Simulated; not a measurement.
Step 2 of a relaxation of a melt-quenched model of amorphous Si$_{24}$O$_{47}$F$_{2}$. It is a model cell: composition and starting density were chosen by hand, and all elements were melted together.

```
F2O47Si24
1.0
   10.32905     0.00000     0.00000
    0.00000    10.32905     0.00000
    0.00000     0.00000    10.32905
Si O F
24 47 2
Direct
  0.82326   0.42287   0.27185
  0.43230   0.29623   0.97080
  0.69451   0.28419   0.04518
  0.13057   0.05451   0.91185
  0.83227   0.68444   0.93219
  0.86402   0.93069   0.81089
  0.67094   0.43460   0.54535
  0.41644   0.01091   0.87107
  0.05376   0.51799   0.94665
  0.81182   0.96685   0.50764
  0.40000   0.57289   0.55037
  0.65252   0.98630   0.03322
  0.22415   0.16802   0.15858
  0.38517   0.04748   0.58700
  0.78645   0.69919   0.19961
  0.21968   0.59364   0.40697
  0.62584   0.17148   0.46219
  0.60431   0.86010   0.31004
  0.10452   0.41299   0.22430
  0.18167   0.24532   0.67960
  0.28670   0.49497   0.79297
  0.02931   0.79966   0.37006
  0.80997   0.43448   0.82001
  0.30125   0.93320   0.33712
  0.64417   0.13912   0.05372
  0.01083   0.96971   0.85530
  0.38861   0.41139   0.87525
  0.51927   0.93280   0.96303
  0.31359   0.18387   0.62064
  0.74495   0.56138   0.88880
  0.91945   0.75793   0.26338
  0.55723   0.36227   0.04309
  0.16023   0.27025   0.25918
  0.96752   0.44424   0.83516
  0.36546   0.59774   0.70261
  0.76536   0.30817   0.90387
  0.28891   0.96769   0.49126
  0.60505   0.29259   0.55860
  0.76951   0.97880   0.92652
  0.28828   0.47162   0.48911
  0.44729   0.87314   0.31189
  0.66130   0.94232   0.18624
  0.97434   0.41878   0.31234
  0.32681   0.25577   0.07852
  0.68896   0.88593   0.44472
  0.29896   0.05824   0.24110
  0.19820   0.53658   0.26093
  0.76312   0.75733   0.05338
  0.97432   0.64607   0.99028
  0.42555   0.96988   0.71840
  0.78531   0.30632   0.17274
  0.19827   0.39727   0.70744
  0.74508   0.43915   0.40705
  0.34596   0.68764   0.44968
  0.16422   0.85601   0.30415
  0.44969   0.16644   0.87982
  0.08433   0.67009   0.44854
  0.85326   0.77350   0.80500
  0.77444   0.11580   0.46107
  0.19002   0.57163   0.88973
  0.81958   0.97656   0.66605
  0.77047   0.44273   0.66745
  0.11348   0.10616   0.06110
  0.80037   0.54598   0.17879
  0.26780   0.97468   0.91315
  0.14276   0.17803   0.81547
  0.95248   0.90752   0.46000
  0.07523   0.42156   0.06928
  0.65066   0.71217   0.27945
  0.51803   0.06891   0.50717
  0.55383   0.54115   0.54259
  0.06587   0.22470   0.57882
  0.58669   0.21390   0.31852
```

Level of theory: PBE, scalar-relativistic without spin-orbit coupling (plane waves to 420 eV, PAW). Sampling: the zone centre alone; Fermi-Dirac width 0.02 eV; no spin polarisation.

**Question.** What forces act on the atoms?

**Answer.** 
| atom | Fx | Fy | Fz |
|---|---|---|---|
| Si1 | 0.01 | 0.02 | -0.04 |
| Si2 | -0.02 | -0.16 | 0.00 |
| Si3 | 0.00 | 0.02 | -0.03 |
| Si4 | 0.06 | 0.02 | 0.00 |
| Si5 | 0.07 | -0.06 | -0.03 |
| Si6 | -0.02 | 0.02 | 0.04 |
| Si7 | 0.04 | -0.14 | 0.03 |
| Si8 | 0.01 | 0.13 | 0.03 |
| Si9 | -0.01 | 0.05 | -0.02 |
| Si10 | -0.02 | 0.05 | -0.03 |
| Si11 | 0.04 | -0.10 | -0.09 |
| Si12 | 0.02 | -0.12 | -0.06 |
| Si13 | 0.01 | 0.02 | -0.06 |
| Si14 | -0.05 | 0.10 | 0.06 |
| Si15 | -0.01 | 0.00 | 0.07 |
| Si16 | -0.03 | 0.00 | 0.03 |
| Si17 | -0.17 | 0.15 | -0.28 |
| Si18 | -0.11 | 0.04 | -0.04 |
| Si19 | -0.06 | -0.07 | -0.17 |
| Si20 | -0.28 | -0.09 | -0.29 |
| Si21 | 0.01 | -0.12 | 0.13 |
| Si22 | -0.05 | 0.04 | 0.02 |
| Si23 | -0.01 | 0.03 | 0.04 |
| Si24 | 0.08 | 0.06 | 0.07 |
| O25 | -0.02 | 0.00 | 0.08 |
| O26 | -0.02 | -0.02 | 0.01 |
| O27 | 0.01 | 0.09 | -0.03 |
| O28 | -0.02 | 0.00 | 0.00 |
| O29 | 0.02 | -0.05 | 0.04 |
| O30 | 0.04 | -0.02 | 0.01 |
| O31 | -0.03 | 0.01 | 0.02 |
| O32 | 0.02 | 0.02 | -0.04 |
| O33 | 0.01 | 0.01 | 0.00 |
| O34 | -0.01 | 0.02 | -0.02 |
| O35 | -0.06 | -0.01 | -0.08 |
| O36 | 0.01 | -0.03 | 0.00 |
| O37 | 0.00 | -0.05 | 0.00 |
| O38 | 0.04 | 0.06 | 0.05 |
| O39 | 0.04 | 0.03 | -0.07 |
| O40 | -0.03 | 0.08 | -0.02 |
| O41 | 0.01 | 0.03 | 0.00 |
| O42 | 0.06 | -0.02 | 0.13 |
| O43 | 0.01 | 0.07 | 0.04 |
| O44 | -0.04 | 0.01 | -0.02 |
| O45 | 0.04 | 0.01 | -0.04 |
| O46 | -0.02 | -0.03 | 0.03 |
| O47 | -0.04 | -0.06 | 0.07 |
| O48 | -0.07 | 0.05 | -0.06 |
| O49 | -0.01 | -0.02 | -0.02 |
| O50 | 0.02 | -0.07 | -0.06 |
| O51 | 0.04 | 0.00 | 0.01 |
| O52 | 0.03 | 0.09 | 0.01 |
| O53 | 0.01 | -0.04 | 0.01 |
| O54 | 0.00 | 0.01 | 0.07 |
| O55 | -0.01 | -0.08 | -0.05 |
| O56 | -0.02 | 0.01 | -0.03 |
| O57 | 0.05 | 0.00 | -0.03 |
| O58 | -0.06 | 0.03 | 0.03 |
| O59 | -0.01 | 0.00 | 0.05 |
| O60 | 0.00 | -0.02 | 0.00 |
| O61 | 0.04 | 0.02 | 0.02 |
| O62 | -0.03 | 0.05 | -0.03 |
| O63 | -0.04 | -0.03 | 0.03 |
| O64 | 0.07 | -0.05 | 0.00 |
| O65 | 0.00 | 0.04 | 0.07 |
| O66 | 0.03 | 0.04 | 0.05 |
| O67 | 0.00 | -0.01 | 0.02 |
| O68 | 0.03 | 0.01 | 0.01 |
| O69 | 0.07 | -0.01 | -0.01 |
| O70 | 0.05 | -0.09 | -0.03 |
| O71 | 0.00 | 0.06 | -0.02 |
| F72 | 0.21 | 0.06 | 0.21 |
| F73 | 0.05 | -0.09 | 0.24 |
(forces in eV/Å)
